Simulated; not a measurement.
Surface energy of the (0001) surface of hexagonal La2O3 in its 1x1 cell (cut with top plane O, bottom plane O), outermost plane spacing 0.66 Å in the ideal cut, worked from total energies, which count from the potentials' own zero.

Computed with PBE (plane waves to 420 eV, PAW).

Model: 10-atom slab, La4O6, 10.6 Å thick at the start, 8x8x1 mesh, Fermi-Dirac 0.025 eV, dipole correction, all atoms relaxed; held to the start's symmetry, so lower structures may exist; no spin, no spin-orbit, no U.

| quantity | value |
|---|---|
| slab, La4O6 | -28423.0713 eV |
| bulk cell, La2O3, on the slab's in-plane mesh | -14212.0687 eV |
| area of one face | 13.448 Å² |

Q: What surface energy follows, as the mean over the slab's two faces?

A: the slab holds N = 2 bulk cells, so E(slab) − N·E(bulk) = 1.066 eV. Divided by 2A = 26.90 Å² this is 39.6 meV/Å², and with 1 eV/Å² = 16.02 J/m², γ = 0.64 J/m².
